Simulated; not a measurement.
# 6 layers of MoTe2, started at parallel, shifted by (2/3,1/3) (MoTe2 trigonal-prismatic (1H); facing atoms over hollows or bridges)

Method: PBE+D3(BJ) (plane waves to 420 eV, PAW). No spin–orbit coupling; the runs are not spin-polarised; with elements this heavy it can move edges by tenths of an eV. Its k-point mesh 9×9×1, Fermi–Dirac width 0.01 eV. A dipole correction is on.

```
Property                                                                                                      Result
---------------------------------------------------------------------  ---------------------------------------------
gap between facing atomic planes                                                      3.23, 3.22, 3.22, 3.22, 3.23 Å
step of the vacuum level across the stack (top less bottom)                                                 +0.40 eV
PBE gap over the mesh and listed points off it                         0.53 eV, indirect (lowest direct gap 0.78 eV)
valence and conduction edges under the vacuum level of the lower face                               4.30 and 3.77 eV
```

```
CELL_PARAMETERS angstrom
      3.50361     0.00000     0.00000
     -1.75181     3.03422     0.00000
      0.00000     0.00000    55.22000
ATOMIC_POSITIONS crystal
  Te 0.66667 0.33333 0.15691
  Mo 0.33333 0.66667 0.18977
  Te 0.66667 0.33333 0.22266
  Te 0.33333 0.66667 0.28119
  Mo 0.00000 0.00000 0.31396
  Te 0.33333 0.66667 0.34685
  Te 0.00000 0.00000 0.40523
  Mo 0.66667 0.33333 0.43799
  Te 0.00000 0.00000 0.47087
  Te 0.66667 0.33333 0.52916
  Mo 0.33333 0.66667 0.56192
  Te 0.66667 0.33333 0.59480
  Te 0.33333 0.66667 0.65319
  Mo 0.00000 0.00000 0.68595
  Te 0.33333 0.66667 0.71884
  Te 0.00000 0.00000 0.77739
  Mo 0.66667 0.33333 0.81021
  Te 0.00000 0.00000 0.84312
```
